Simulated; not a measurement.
```yaml
crystal:
  lattice:
    - [-0.01108, 2.71355, 2.71355]
    - [2.71355, -0.01108, 2.71355]
    - [2.71355, 2.71355, -0.01108]
  atoms:
    - { symbol: Si, position: [0.25026, 0.25026, 0.25026] }
    - { symbol: Si, position: [0.99974, 0.99974, 0.99974] }
```

The numbers are results of r2SCAN with spin-orbit coupling, rigid bands (plane waves, PAW), not measurements. Condition of this run: uniaxial stress along [111] of 1 GPa (compression positive) (the target of the relaxation). How the cell was made: cell and atoms relaxed with r2SCAN, then loaded as said.

### Question
What conductivity effective mass do dilute electrons have at 300 K, with σ averaged over directions?

### Answer
0.28 mₑ.

### Question
Predict the conductivity mass (n e² τ/σ) of dilute holes at 300 K, with σ averaged over directions. Along which direction are they lightest?

### Answer
0.32 mₑ from the averaged σ. The holes are much lighter along [111], the stress axis, than across it.

### Question
And the band gap?

### Answer
0.72 eV at this level; semilocal functionals usually fall short of the measured gap.

Rigid bands, one relaxation time for all states, no polarons.
